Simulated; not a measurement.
Starting structure for a constructed model of the (110) surface of bcc W, a pseudomorphic layer of Sn in the host's stacking (bottom of the slab: a bare face, its two planes held).

```xyz
7
Lattice="2.7577 0.0000 0.0000 -0.9192 2.6000 0.0000 0.0000 0.0000 30.0000" Properties=species:S:1:pos:R:3 pbc="T T T"
W      0.9192     1.3000     8.0235
W      0.0000     0.0000    10.2751
W      0.9192     1.3000    12.5268
W      0.0000     0.0000    14.7784
W      0.9192     1.3000    17.0300
W      0.0000     0.0000    19.2817
Sn     0.9192     1.3000    21.9765
```

Method: PBE (plane waves to 420 eV, PAW).

Slab: 7 atoms, 14.0 Å thick at the start with caps and adatoms (thin: gaps and levels are the slab's own); k 14x14x1, smearing 0.1 eV, dipole-corrected; 2 atoms held, the rest relaxed; start symmetry kept, larger cells not searched; no spin, no spin-orbit, no U. Held atoms (counted from 1): 1, 2.

### Question
Which atoms move most when this structure relaxes, how far, and what energy is gained?

### Answer
the energy falls by 0.080 eV. It is one candidate, not shown to be the stable structure of the face. Moves over a fifth of the largest (Å, atoms counted from 1):

| atom | Δx | Δy | Δz |
|---|---|---|---|
| Sn7 | 0.00 | 0.00 | -0.22 |

Path of the relaxation:

```tsv
step	E − E_final (eV)	largest force component (eV/Å)
1	0.080	0.693
2	0.040	0.875
3	0.003	0.121
4	0.000	0.011
5	0.000	0.011
```
